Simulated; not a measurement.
**Ta with two functionals, uniaxial strain ε_yy = −2.79 %**

Take Ta in the bcc (W type) structure (space group Im-3m, No. 229; a = 3.3206 Å; relaxed with 0.1 eV smearing) as the base. Axes: x, y, z lie along the cube axes.

(Cell as relaxed with PBE.)

Levels (PAW, earlier PAW set): PBE (420 eV, scalar-relativistic without spin-orbit coupling); r2SCAN (500 eV, no spin-orbit coupling).

Each level relaxes its own structure.

```
base                      PBE    r2SCAN
-------------------  --------  --------
volume per atom      18.31 Å³  18.07 Å³
lattice parameter a   3.321 Å   3.306 Å
band gap                 zero      zero
```

The change: the cell is compressed by 2.79 % along y with no lateral relaxation, atoms relaxed at fixed cell.

```tsv
quantity	PBE	r2SCAN
energy relative to the base (free energy F)	+12 meV/atom	+13 meV/atom
stress (xx, yy, zz, yz, xz, xy; compression positive)	(4.8, 7.9, 4.8, 0.0, 0.0, 0.0) GPa	(5.0, 8.3, 5.0, 0.0, 0.0, 0.0) GPa
```

PBE's energy relative to the base lies 0.3 meV/atom below r2SCAN's. Neither level is exact; r2SCAN is the comparison here, not a measurement.

Whether these cells are dynamically stable was not tested. The final runs are not spin-polarised.
